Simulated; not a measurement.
Take Be in the hcp (Mg type) structure (space group P6_3/mmc, No. 194; a = 2.263 Å, c = 3.566 Å; relaxed with 0.1 eV smearing) as the base. Axes: x lies along a and z along c of the hexagonal cell.

Level of theory: PBE, PAW, 420 eV (spin-orbit coupling left out).

Strains are applied to the cell and any free atomic positions relax.

One change was made to it. Results:

```csv
quantity,base,after
"pressure (mean of the normal stresses, compression positive)",0.0 GPa,-2.7 GPa
energy relative to the base (free energy F),0 meV/atom,+4.4 meV/atom
```

### Question
Which of these changes matches the shifts?
A. uniaxial strain ε_xx = +1.00 %
B. uniaxial strain ε_xx = −2.00 %
C. uniaxial strain ε_xx = +2.50 %

### Answer
C, uniaxial strain ε_xx = +2.50 %. For comparison, the pressure in the other runs: uniaxial strain ε_xx = +1.00 % gives -1.1 GPa; uniaxial strain ε_xx = −2.00 % gives 2.5 GPa.

Whether these cells are dynamically stable was not tested.
